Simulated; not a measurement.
## Several settings converged on CaGa (Cmcm, 4 atoms in the cell)

```
CaGa
1.0
    2.11838    -5.64932     0.00000
    2.11838     5.64932     0.00000
    0.00000     0.00000     4.31520
Ca Ga
2 2
Direct
  0.35566   0.64434   0.75000
  0.64434   0.35566   0.25000
  0.06499   0.93501   0.75000
  0.93501   0.06499   0.25000
```

Base method: LDA (PW92), default PAW files made with PBE (plane waves).

Base settings: basis.ecutwfc = 420 eV; kpoints.mp_grid.grid = 7 7 7; hamiltonian.xc = lda; hamiltonian.pseudopotentials = {kind: paw} (the program's default PAW files); scf.occupations.method = gaussian; scf.occupations.width = 0.1 eV.

The count of work is k-points × plane waves × bands × iterations; it is no time. Core times come from one kind of shared machine, to one figure; runs under 30 s give none.

**Zone-centre phonons against the mesh**

In this ladder: phonons.method = dfpt.

Frequencies are those of the unrelaxed cell, without the LO-TO term of polar crystals.

Only quantities that move along the ladder and can be compared are tabulated.

```tsv
kpoints.mp_grid.grid	highest zone-centre frequency (cm⁻¹)	lowest optical frequency (cm⁻¹)	core time / last (rough)
2 2 2	210.7	19.1	–
4 4 3	204.4	89.6	0.1
5 5 5	199.5	99.6	0.2
8 8 7	201.1	104.8	0.5
10 10 9	197.9	100.5	1
```

Coarsest kpoints.mp_grid.grid that holds the highest zone-centre frequency within 10 cm⁻¹ of the last step, with all finer ones: 4 4 3, at about 0.1 of the last step's time; the step before is off by 13 cm⁻¹.

Coarsest kpoints.mp_grid.grid that holds the lowest optical frequency within 10 cm⁻¹ of the last step, with all finer ones: 5 5 5, at about 0.2 of the last step's time; the step before is off by 11 cm⁻¹.

**The size of a vacancy's supercell**

On CaGa (Cmcm, 8 atoms in the cell), and larger cells.

Steps: 2 x 1 x 1 supercell, one Ga atom taken out, nothing relaxed; 2 x 2 x 1 supercell, one Ga atom taken out, nothing relaxed; and so on, with the mesh thinned in proportion.

Only quantities that move along the ladder and can be compared are tabulated.

```csv
atoms,energy of the cell with the vacancy less the whole one (holds the removed atom on the program's zero: only its change counts) (eV),count of work / last,core time / last (rough)
8,3708.447,0.18,0.1
16,3708.504,0.33,0.3
32,3708.504,1.0,1
```

Smallest size that holds the energy of the cell with the vacancy less the whole one (holds the removed atom on the program's zero: only its change counts) within 0.02 eV of the last step, with all finer ones: 16, at 0.33 of the last step's count of work and about 0.3 of the last step's time; the step before is off by 0.057 eV.

On the base run: the starting cell comes from a database of computed structures (which also holds hypothetical and non-ambient phases and stackings), without a prior relaxation at this level. Its lattice was rescaled by up to half a per cent.

Left out of this page: 1 run of the series stopped by limits of time or memory.

Keys are those of the program.
